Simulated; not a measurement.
Base system: C in the diamond structure (space group Fd-3m, No. 227; a = 3.554 Å). Axes: x, y, z lie along the cube axes.

Computed with an electronic-structure code, PBEsol, PAW, cutoff 420 eV, no spin-orbit coupling.

For the base:

| Item | Value |
|---|---|
| Valence-band top at Γ | 0.00, 0.00, 0.00 eV |

It is then changed as follows: biaxial strain +3.00 %, plane normal [001], relaxed out of plane (Cartesian); in-plane vectors clamped, the third vector and the atoms free.

Q: Predict the new valence-band top at Γ and out-of-plane strain.

A: The valence-band top at Γ (three highest levels, from the VBM) becomes 0.00, -0.52, -0.52 eV (base: 0.00, 0.00, 0.00 eV); the out-of-plane strain comes out as -0.76 %.

The levels and masses belong to the bands next to the band gap. No phonon test of stability was made.
